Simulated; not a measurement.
**A worked fit of the energy against the vacuum, with one run withheld: the (001) slab of Sb (cut from a parent of space group no. 166; 6 atoms in the cell)**

```yaml
crystal:
  lattice:
    - [4.33155, 0.00000, 0.00000]
    - [-2.16578, 3.75123, 0.00000]
    - [0.00000, 0.00000, 39.81243]
  atoms:
    - { symbol: Sb, position: [0.00000, 0.00000, 0.37677] }
    - { symbol: Sb, position: [0.66667, 0.33333, 0.62323] }
    - { symbol: Sb, position: [0.66667, 0.33333, 0.47160] }
    - { symbol: Sb, position: [0.33333, 0.66667, 0.43357] }
    - { symbol: Sb, position: [0.33333, 0.66667, 0.56643] }
    - { symbol: Sb, position: [0.00000, 0.00000, 0.52840] }
```

Computed with PBEsol, default PAW files made with PBE (plane waves).

Base settings: basis.ecutwfc = 30.9 Ry; kpoints.mp_grid.grid = 8 8 1; hamiltonian.xc = pbesol; hamiltonian.pseudopotentials = {kind: paw} (the program's default PAW files); scf.occupations.method = fermi_dirac; scf.occupations.width = 0.0073 Ry.

The last step of the ladder, which sets the zero, is vacuum between outermost atoms (Å) = 30.0.

The starting cell has typed, rounded lattice constants, without a prior relaxation at this level. The slab is cut from that crystal, and its faces are unrelaxed. The cut runs through the bilayers and breaks their short bonds, so each face ends in half a bilayer; antimony cleaves between bilayers instead. Its lattice was rescaled by up to half a per cent. Forces in the cell shown exceed 1 eV/Å.

The differences are negative here: closer images bind, as the broken bonds of facing surfaces begin to form again. A slab of whole bilayers would give other values.

An empirical form: the interaction of two facing surfaces decays exponentially with the gap, by the tails of the wave functions or, on ionic faces, by the in-plane pattern of charges: ln|ΔF| = a + b·d. One k-point is taken across the vacuum.

| vacuum (Å) | size of F less the last step's (meV/atom) | ln of it |
|---|---|---|
| 3.0 | 123.08 | 4.813 |
| 4.0 | 31.26 | 3.442 |
| 5.0 | ? | ? |
| 6.0 | 1.41 | 0.344 |
| 7.0 | 0.39 | -0.942 |

Problem. Fit the line to the 4 rows given and predict the withheld one.

Solution. Means: x̄ = 5.0000, ȳ = 1.9142. Σ(x − x̄)(y − ȳ) = -14.61 and Σ(x − x̄)² = 10.00, so b = -1.461 and a = ȳ − b·x̄ = 9.2192; the decay length is 0.68 Å. The largest residual of the fitted rows is 0.11. At x = 5.0 the line gives 1.914, that is 6.78 meV/atom. The run gave 6.51 meV/atom, a miss of 0.27 meV/atom (4 %). The table is a window of a longer ladder. The rows were chosen because the form fits them, the withheld one included, so this shows the method and is no test of the form.

Left out of this page: 7 runs of the series outside the window shown, repeating another row's setting, or not comparable.

Keys are those of the program.
